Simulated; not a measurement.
Consider MoS$_{2}$ in the 3R-MoS2 type structure (space group R3m, No. 160; a = 3.175 Å, c = 18.586 Å (hexagonal axes); layered, stacked along the Cartesian z axis).

Method: r2SCAN+rVV10, without spin-orbit coupling, earlier PAW set.

For the base:

| Quantity | Result |
|---|---|
| Gap character | indirect, T → k = (0.167, -1/2, -0.167) in the run's primitive reciprocal basis |
| Width of the top valence band | 1.81 eV |
| Pressure | 0.00 GPa |
| Band gap | 1.02 eV |

One thing is altered: an isotropic linear strain of −2.53 %; the atoms relax in the strained cell.

### Question
How does this affect the gap character, width of the top valence band, pressure and band gap?

### Answer
The gap character changes from indirect, T → k = (0.167, -1/2, -0.167) in the run's primitive reciprocal basis to indirect, T → Γ–S₀ (56 % along); the width of the top valence band increases by 0.12 eV to 1.93 eV; the pressure (mean of the normal stresses, compression positive) goes from zero to 6.87 GPa; the band gap falls by 0.115 eV to 0.91 eV.

Whether these cells are dynamically stable was not tested.
